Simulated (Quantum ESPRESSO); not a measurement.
Input and output of a self-consistent single point for La2Mg (R32, 6 atoms in the cell) (Quantum ESPRESSO).

Computed with LDA (PZ), GBRV 1.5 ultrasoft (LDA) pseudopotentials (plane waves; Quantum ESPRESSO).

```
CELL_PARAMETERS angstrom
      3.10830     1.79458     5.89376
     -3.10830     1.79458     5.89376
      0.00000    -3.58915     5.89376
ATOMIC_POSITIONS crystal
  La 0.00000 0.67798 0.32201
  La 0.32201 0.00000 0.67798
  La 0.67798 0.32201 0.00000
  La 0.50000 0.50000 0.50000
  Mg 0.83264 0.83264 0.83264
  Mg 0.16736 0.16736 0.16736
```

Reference input (self-consistent single point, DFT, LDA (PZ), plane waves, GBRV 1.5 ultrasoft (LDA) pseudopotentials): ecutwfc = 40 Ry; ecutrho = 200 Ry; occupations = smearing; smearing = fd; degauss = 0.0073499 Ry; potentials = {La: la_lda_v1.uspp.F.UPF, Mg: mg_lda_v1.4.uspp.F.UPF}; K_POINTS = automatic 5 5 5 0 0 0; conv_thr = 1e-10 Ry. This run's input differs from it in these lines:

```diff
@@ -16,3 +16,3 @@
     smearing = 'fd'
-    degauss = 0.0073499
+    degauss = 0.036749
 /
```

Log, with long lists cut:

```
     Self-consistent Calculation

     iteration #  1     ecut=    40.00 Ry     beta= 0.70

     Threshold (ethr) on eigenvalues was too large:
     Diagonalizing with lowered threshold

     negative rho (up, down):  2.285E-01 0.000E+00

     total energy              =    -658.87275544 Ry
     estimated scf accuracy    <       0.54979257 Ry

     iteration #  2     ecut=    40.00 Ry     beta= 0.70
     c_bands:  1 eigenvalues not converged

     negative rho (up, down):  2.102E-01 0.000E+00

     total energy              =    -658.60038454 Ry
     estimated scf accuracy    <       3.72379154 Ry

   [... lines left out ...]

     iteration # 13     ecut=    40.00 Ry     beta= 0.70
     c_bands:  1 eigenvalues not converged
     c_bands:  1 eigenvalues not converged
     c_bands:  1 eigenvalues not converged
     c_bands:  1 eigenvalues not converged

     negative rho (up, down):  2.216E-01 0.000E+00

     total energy              =    -659.18903133 Ry
     estimated scf accuracy    <          1.1E-10 Ry

     iteration # 14     ecut=    40.00 Ry     beta= 0.70
     c_bands:  1 eigenvalues not converged
     c_bands:  1 eigenvalues not converged
     c_bands:  1 eigenvalues not converged

     negative rho (up, down):  2.216E-01 0.000E+00
     End of self-consistent calculation

     the Fermi energy is     9.3873 ev

!    total energy              =    -659.18903133 Ry
     estimated scf accuracy    <          1.7E-11 Ry
     smearing contrib. (-TS)   =      -0.41309913 Ry
     internal energy E=F+TS    =    -658.77593220 Ry

     convergence has been achieved in  14 iterations

     negative rho (up, down):  2.216E-01 0.000E+00

     Forces acting on atoms (cartesian axes, Ry/au):

     atom    1 type  1   force =     0.00061266   -0.00106116    0.00000000
     atom    2 type  1   force =     0.00061266    0.00106116    0.00000000
     atom    3 type  1   force =    -0.00122532    0.00000000    0.00000000
     atom    4 type  1   force =     0.00000000    0.00000000    0.00000000
     atom    5 type  2   force =    -0.00000000    0.00000000   -0.00098582
   [... lines left out ...]
     Total force =     0.002539     Total SCF correction =     0.000011
   [... lines left out ...]

     negative rho (up, down):  2.216E-01 0.000E+00
          total   stress  (Ry/bohr**3)                   (kbar)     P=      -12.79
  -0.00007888   0.00000000   0.00000000          -11.60        0.00        0.00
   0.00000000  -0.00007888  -0.00000000            0.00      -11.60       -0.00
   0.00000000  -0.00000000  -0.00010300            0.00       -0.00      -15.15

   JOB DONE.
```

The run converged in 14 iterations. Against the reference run the free energy falls by 496 meV/atom, the pressure goes from -2.88 to -1.28 GPa and the largest force goes from 0.129 to 0.032 eV/Å. Both runs keep the default 38 bands for 64 electrons. That is few for the wider Fermi–Dirac smearing, which would also partly fill higher La d and f states, so these changes aren't converged with the number of bands.

The starting cell comes from a database of computed structures (which also holds hypothetical and non-ambient phases and stackings), without a prior relaxation at this level.

Cost on one core of a shared machine: roughly 3 min.
